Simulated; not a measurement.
A structure of GaN 3C slid on a glide plane (in a parent form that need not be the stable one) off equilibrium:

```yaml
crystal:
  lattice:
    - [3.21627, 0.00000, 0.00000]
    - [-1.60813, 2.78537, 0.00000]
    - [0.00000, 0.37138, 15.75644]
  atoms:
    - { symbol: Ga, position: [0.00000, 0.00000, 0.00000] }
    - { symbol: N, position: [0.99167, 0.98333, 0.12500] }
    - { symbol: Ga, position: [0.32222, 0.64444, 0.16667] }
    - { symbol: N, position: [0.31389, 0.62778, 0.29167] }
    - { symbol: Ga, position: [0.64444, 0.28889, 0.33333] }
    - { symbol: N, position: [0.63611, 0.27222, 0.45833] }
    - { symbol: Ga, position: [0.96667, 0.93333, 0.50000] }
    - { symbol: N, position: [0.95833, 0.91667, 0.62500] }
    - { symbol: Ga, position: [0.28889, 0.57778, 0.66667] }
    - { symbol: N, position: [0.28055, 0.56111, 0.79167] }
    - { symbol: Ga, position: [0.61111, 0.22222, 0.83333] }
    - { symbol: N, position: [0.60278, 0.20556, 0.95833] }
```

The numbers are results of PBE (plane waves to 420 eV, PAW), not measurements. No spin–orbit coupling. Its k-point mesh 9×9×2, Fermi–Dirac width 0.01 eV.

Task: What forces act on the atoms (eV/Å, in the order given)?

Result: 
| atom | Fx | Fy | Fz |
|---|---|---|---|
| Ga1 | 0.000 | -1.839 | 1.064 |
| N2 | 0.000 | -0.153 | 0.016 |
| Ga3 | 0.000 | 0.059 | 0.007 |
| N4 | 0.000 | -0.017 | -0.004 |
| Ga5 | 0.000 | 0.002 | 0.004 |
| N6 | 0.000 | -0.001 | -0.005 |
| Ga7 | 0.000 | 0.000 | 0.004 |
| N8 | 0.000 | -0.001 | -0.004 |
| Ga9 | 0.000 | -0.006 | 0.005 |
| N10 | 0.000 | -0.037 | -0.003 |
| Ga11 | 0.000 | 0.080 | 0.012 |
| N12 | 0.000 | 1.915 | -1.097 |
